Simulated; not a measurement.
## Worked sum: energy of configuration A over configuration B

This concerns the energy of configuration A over configuration B. The value is E(A) − E(B).

A: a slab of ZnO (wurtzite, P6₃mc) cut along (1 0 -1 0), 66 atoms, rectangular cell of 6.56 × 10.59 Å (69.4 Å²), symmetry P1 within 0.02 Å, 11.0 Å thick under 16 Å of vacuum, in-plane vectors held at the crystal's; planes from bottom to top: Zn4O4 × 8 | HO, its two faces unlike (dipole correction applied); added, foreign or displaced atoms, above the top plane: OH bound through O to 1 O at 1.51 Å; spin state with PBE: no moments (the electron count is odd, so a band is partly filled).

B: a slab of ZnO (wurtzite, P6₃mc) cut along (1 0 -1 0), 66 atoms, rectangular cell of 6.56 × 10.59 Å (69.4 Å²), symmetry P1 within 0.02 Å, 11.1 Å thick under 17 Å of vacuum, in-plane vectors held at the crystal's; planes from bottom to top: Zn4O4 × 6 | Zn8O8 | HO, its two faces unlike (dipole correction applied); added, foreign or displaced atoms, above the top plane: OH bound through O to 1 Zn at 1.86 Å; partly filled levels (a metallic host or states in the gap) with PBE; spin state with PBE: net moment 0.7 μB a cell.

Setting: static, neutral cells (PAW) whose structures rest at the PBE level. The program runs with its default PAW set. Other levels take these structures. The lattices are those relaxed with PBE, so at other levels the solids can be strained, which adds to the spread. Both cells are relaxed on a coarser mesh till forces fall under 0.03 eV/Å, A from a start prepared with the learned potential CHGNet. A dispersion term (D3(BJ), or D4 for r2SCAN) was computed beside these levels and is taken off wherever the name lacks it. Space groups of crystals are read within 0.01 Å. No search over spin orders was made beyond those shown.

Total energies of the cells in eV, at zero smearing width. They compare only within one column; the weights balance every element.

| cell | atoms | weight | PBE | PBE+D3(BJ) |
|---|---|---|---|---|
| A: ZnO(1 0 -1 0) slab with OH | 66 | +1 | -124951.74381 | -124963.37676 |
| B: ZnO(1 0 -1 0) slab with OH | 66 | −1 | -124953.53906 | -124965.16264 |

PBE: (-124951.74381) − (-124953.53906) = 1.795 eV.

PBE+D3(BJ): (-124963.37676) − (-124965.16264) = 1.786 eV.

What follows from the PBE value: With equal degeneracies and no entropy terms, the ratio of A to B in equilibrium is exp(−ΔE/k_BT) with ΔE = 1.795 eV: 7.0×10^-31 at 300 K and 9.0×10^-10 at 1000 K.
